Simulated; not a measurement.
Starting geometry of a relaxation of a model of amorphous Ga24O37Li2, as a machine-learned potential (CHGNet) left it. It is a model cell: composition and starting density were chosen by hand, and all elements were melted together.

```yaml
crystal:
  lattice:
    - [9.16639, 0.00000, 0.00000]
    - [0.00000, 9.16639, 0.00000]
    - [0.00000, 0.00000, 9.16639]
  atoms:
    - { symbol: Ga, position: [0.23726, 0.36837, 0.50098] }
    - { symbol: Ga, position: [0.92160, 0.31439, 0.36076] }
    - { symbol: Ga, position: [0.41962, 0.09172, 0.57769] }
    - { symbol: Ga, position: [0.52747, 0.39368, 0.20087] }
    - { symbol: Ga, position: [0.72180, 0.32227, 0.91872] }
    - { symbol: Ga, position: [0.71152, 0.53136, 0.48959] }
    - { symbol: Ga, position: [0.69088, 0.83125, 0.13748] }
    - { symbol: Ga, position: [0.02486, 0.51398, 0.84225] }
    - { symbol: Ga, position: [0.39182, 0.69115, 0.01784] }
    - { symbol: Ga, position: [0.19136, 0.43548, 0.12836] }
    - { symbol: Ga, position: [0.66772, 0.12034, 0.22845] }
    - { symbol: Ga, position: [0.76753, 0.14187, 0.57864] }
    - { symbol: Ga, position: [0.26360, 0.69259, 0.67761] }
    - { symbol: Ga, position: [0.46911, 0.41522, 0.70067] }
    - { symbol: Ga, position: [0.82827, 0.00394, 0.88824] }
    - { symbol: Ga, position: [0.93139, 0.81312, 0.62537] }
    - { symbol: Ga, position: [0.92086, 0.70920, 0.33935] }
    - { symbol: Ga, position: [0.08930, 0.14691, 0.75079] }
    - { symbol: Ga, position: [0.38362, 0.15493, 0.92493] }
    - { symbol: Ga, position: [0.10223, 0.02115, 0.41931] }
    - { symbol: Ga, position: [0.69771, 0.65709, 0.83539] }
    - { symbol: Ga, position: [0.08272, 0.14537, 0.08863] }
    - { symbol: Ga, position: [0.37409, 0.98296, 0.23155] }
    - { symbol: Ga, position: [0.37125, 0.64452, 0.35424] }
    - { symbol: O, position: [0.30878, 0.01793, 0.42903] }
    - { symbol: O, position: [0.70198, 0.31977, 0.11976] }
    - { symbol: O, position: [0.77833, 0.73505, 0.50042] }
    - { symbol: O, position: [0.13805, 0.00167, 0.21300] }
    - { symbol: O, position: [0.60511, 0.56332, 0.67653] }
    - { symbol: O, position: [0.28398, 0.48841, 0.66523] }
    - { symbol: O, position: [0.11501, 0.58045, 0.00966] }
    - { symbol: O, position: [0.09291, 0.23481, 0.46017] }
    - { symbol: O, position: [0.05232, 0.81954, 0.44628] }
    - { symbol: O, position: [0.05745, 0.67497, 0.70951] }
    - { symbol: O, position: [0.82542, 0.12438, 0.36131] }
    - { symbol: O, position: [0.77966, 0.17454, 0.79403] }
    - { symbol: O, position: [0.88445, 0.51509, 0.35968] }
    - { symbol: O, position: [0.81860, 0.50065, 0.88308] }
    - { symbol: O, position: [0.23553, 0.25878, 0.01667] }
    - { symbol: O, position: [0.42234, 0.99869, 0.03469] }
    - { symbol: O, position: [0.77568, 0.33926, 0.53206] }
    - { symbol: O, position: [0.51819, 0.30255, 0.85983] }
    - { symbol: O, position: [0.80346, 0.82669, 0.79271] }
    - { symbol: O, position: [0.73516, 0.01719, 0.06087] }
    - { symbol: O, position: [0.02802, 0.04113, 0.92043] }
    - { symbol: O, position: [0.48194, 0.20259, 0.25605] }
    - { symbol: O, position: [0.58304, 0.92091, 0.28456] }
    - { symbol: O, position: [0.55452, 0.53712, 0.34756] }
    - { symbol: O, position: [0.38246, 0.74503, 0.52342] }
    - { symbol: O, position: [0.88314, 0.77223, 0.15890] }
    - { symbol: O, position: [0.29172, 0.10339, 0.74382] }
    - { symbol: O, position: [0.34114, 0.75937, 0.84387] }
    - { symbol: O, position: [0.60543, 0.02439, 0.59368] }
    - { symbol: O, position: [0.39445, 0.49438, 0.08619] }
    - { symbol: O, position: [0.42764, 0.29294, 0.54140] }
    - { symbol: O, position: [0.96822, 0.02795, 0.61718] }
    - { symbol: O, position: [0.05239, 0.33795, 0.75579] }
    - { symbol: O, position: [0.23492, 0.48981, 0.33619] }
    - { symbol: O, position: [0.32747, 0.76814, 0.19769] }
    - { symbol: O, position: [0.60175, 0.70616, 0.00624] }
    - { symbol: O, position: [0.01645, 0.31561, 0.17423] }
    - { symbol: Li, position: [0.09217, 0.79240, 0.09460] }
    - { symbol: Li, position: [0.58489, 0.84262, 0.49150] }
```

Calculation: PBE, scalar-relativistic without spin-orbit coupling (plane waves to 420 eV, PAW). Sampling: the zone centre alone; Fermi-Dirac width 0.02 eV; no spin polarisation. The cell may change its volume and shape.

Cut-offs for bonds: Ga-Ga 2.68 Å, Ga-O 2.40 Å, Ga-Li 2.77 Å, O-O 1.58 Å, O-Li 2.33 Å, Li-Li 2.86 Å. Two cations that share two anions don't count as bonded, nor two that share one unless they lie closer than Ga-Ga 2.61 Å, Ga-Li 2.70 Å, Li-Li 2.78 Å.

Q: What does the relaxation do?

A: The energy falls by 11 meV/atom in 23 steps, and the largest force component goes from 0.47 to 0.017 eV/Å. Self-consistency was reached. The volume changes by +1.3 %, to 780.3 Å³ (the energy change holds a step of up to some meV/atom where a fresh plane-wave basis is taken at the new cell). Stress components of up to 0.0 GPa stay. Mean coordination at one set of cut-offs (metal atoms count anions alone where O, N, F or Cl are present): Ga 4.38 to 4.42, O 3.03 to 3.08, Li 3.50 to 4.00.

Q: Which 6 atoms move most, and how (Å, apart from the cell's own change and a common shift)?

A: 
| atom | dx | dy | dz |
|---|---|---|---|
| O52 | 0.63 | -0.61 | -0.18 |
| O35 | 0.40 | -0.14 | -0.34 |
| O37 | 0.23 | -0.06 | 0.44 |
| O41 | -0.18 | -0.24 | -0.32 |
| O56 | -0.32 | 0.13 | 0.23 |
| O57 | -0.35 | 0.10 | 0.08 |
